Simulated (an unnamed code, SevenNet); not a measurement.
For LaF3 (P6₃/mmc, No. 194, 8 atoms in the cell; start mp-8354; a measured phase of this formula has another space group), the machine-learned potential SevenNet-0 (trained on PBE and PBE+U data) gives:

```
Item                  Result
-------------------  -------
lattice parameter a  4.189 Å
c axis length        7.386 Å
```

### Question
What does r²SCAN+rVV10 (plane waves, PAW; the unnamed code) give for the same quantities?

### Answer

- lattice constant a: 4.143 Å (drops by 1.1 %)
- lattice parameter c: 7.313 Å (falls by 1.0 %)

Changes are worked out from the printed values.

Unless a cell is named, each level is at its own relaxed cell (SevenNet-0 14.03, r²SCAN+rVV10 13.59 Å³/atom).

Caveats: the relaxation could not lower the start's symmetry, so the cell can be a saddle point above a distorted one (SevenNet-0, r²SCAN+rVV10). The unnamed code's density-functional and Hartree–Fock values are scalar-relativistic unless marked +SOC, with PAW data made under PBE.

A start named mp-… is a Materials Project structure, which need not be a measured phase.
